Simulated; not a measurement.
# A computed series for TaC: alloy series

The reference is TaC in the rock salt structure (space group Fm-3m, No. 225; a = 4.440 Å).

The other end (x = 1) is TaTe in the rock salt structure (space group Fm-3m, No. 225; a hypothetical phase, not in the database extracts checked): 22.23 Å³/atom, gap zero; this end may not be an ambient phase.

Te replaces a fraction x of C; each row is one arrangement (x, atoms in the cell, starting space group or random), fully relaxed.

The values are results of PBEsol, no spin-orbit coupling, not measurements.

```
Te fraction x            volume per atom (Å³/atom)
-----------------------  -------------------------
0                                           10.941
0.25 (Pm-3m, 8 atoms)                       14.125
0.25 (I4/mmm, 8 atoms)                      14.059
0.333 (I4/mmm, 6 atoms)                          ?
1                                           22.234
```

### Question
Fit V(x) = (1 − x) V(0) + x V(1) − b x(1 − x) with the ends held (b = 0 is Vegard's rule) to the rows shown and predict the withheld row.

### Answer
Least squares on the printed values gives b = -1.75 Å³/atom, against 14.702 Å³/atom from the straight line alone (largest residual 0.033 Å³/atom); this predicts 15.090 Å³/atom, and the run gives 15.113 Å³/atom, 0.023 higher.

Each cell is one ordered arrangement of few atoms, which overstates ordering effects compared with a random alloy. Stability against distortions was not tested. All final runs are without spin polarisation. An odd electron count without spin: TaC, TaTe and Ta3TeC2. TaTe has a high density of states at the Fermi level and may be magnetic at this level.
